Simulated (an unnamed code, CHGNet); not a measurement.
For LaNbO4 (I4₁/a, No. 88, 12 atoms in the cell; start COD 1536266; the formula has other measured phases), the machine-learned potential CHGNet 0.3.0 (trained on PBE and PBE+U data) gives:

```
Quantity               Result
-------------------  --------
lattice constant a    5.452 Å
lattice parameter c  11.698 Å
```

What does PBEsol (unnamed code, PAW) give for the same quantities?


- lattice constant a: 5.370 Å (drops by 1.5 %)
- lattice parameter c: 11.500 Å (decreases by 1.7 %)

Changes are worked out from the printed values.

Unless a cell is named, each level is at its own relaxed cell (CHGNet 0.3.0 14.49, PBEsol 13.82 Å³/atom).

Caveats: both cells are tetragonal, the form that LaNbO4 takes at high temperature. At room temperature it is monoclinic, so either cell can be a saddle point above a distorted one. The unnamed code's density-functional and Hartree–Fock values are scalar-relativistic unless marked +SOC, with PAW data made under PBE.
